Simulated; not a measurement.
Cost and result by functional for the adsorption energy of N on the 1x1 (101) (indexed on the two-atom tetragonal cell) surface of TiAl (cut with top plane Al + Ti), one in a 2x1 cell, started at the site 'bridge Ti-Ti (span 2.8 Å)', in the program (plane waves, PAW). Single points on the PBE structure, on one kind of machine; costs are rough ratios of the slab run's core time (references not counted) to the cheapest single point. r2SCAN's cost holds its higher cutoff (500 against 420 eV). The yardstick is r2SCAN, the highest level run here, not a measurement.

Slab: 17 atoms, 7.1 Å thick at the start under the adsorbate (thin: gaps and levels are the slab's own); k 5x6x1, smearing 0.1 eV, dipole-corrected; 8 atoms held, the rest relaxed; symmetry of the start imposed; no spin, no spin-orbit, no U, no dispersion correction. At the end it is bonded to Al + 2 Ti. In PBE it is, or lies within 0.03 eV of, the lowest of the starts that converged. These notes are the PBE run's. Adsorption energies are against ½ N2(g). A negative adsorption energy means that the adsorbate is more stable on the surface than in its reference.

| functional | relative cost | adsorption energy (eV) | less r2SCAN (eV) |
|---|---|---|---|
| RPBE | 1 | -1.72 | 0.54 |
| r2SCAN | 2 | -2.26 | 0.00 |
| PBE (the relaxed run's value) | – | -1.96 | 0.30 |

Of the other levels, PBE lies closest to r2SCAN (0.30 eV) and RPBE furthest (0.54 eV). Differences are of unrounded values. Closeness to the yardstick is no proof of accuracy.

The program is an electronic-structure code.
